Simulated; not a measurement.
Point defects in LiCl

Take a 16-atom supercell of LiCl in the rock salt structure (space group Fm-3m, No. 225; a = 5.1123 Å) at its relaxed geometry as the base.

One neutral defect a cell, atoms relaxed at fixed cell.

Computed with DFT with r2SCAN, PAW potentials and a 500 eV plane-wave cutoff, no spin-orbit coupling.

```json
[
 {"change": "perfect supercell", "pressure": "0.0 GPa", "largest displacement of a host atom from its site in the perfect cell": "–"},
 {"change": "K on a Li site", "pressure": "4.7 GPa", "largest displacement of a host atom from its site in the perfect cell": "0.18 Å"},
 {"change": "I on a Cl site, symmetric start", "pressure": "3.2 GPa", "largest displacement of a host atom from its site in the perfect cell": "0.12 Å"},
 {"change": "F on a Cl site", "pressure": "-0.8 GPa", "largest displacement of a host atom from its site in the perfect cell": "0.41 Å"},
 {"change": "H interstitial (started 2.00 Å from the nearest host atom)", "pressure": "1.3 GPa", "largest displacement of a host atom from its site in the perfect cell": "0.11 Å"}
]
```

The magnetic state is the one reached from the starting moments; the real material's order can differ, and small cells can't hold many antiferromagnetic ones. The cell is small, so the values are those of an ordered compound at a high defect concentration; dilute-limit values will differ. Defects with a symmetric start kept the site's symmetry and may sit on a saddle; the others started slightly shaken. Seeded moments were not kept for K on a Li site, I on a Cl site and F on a Cl site.
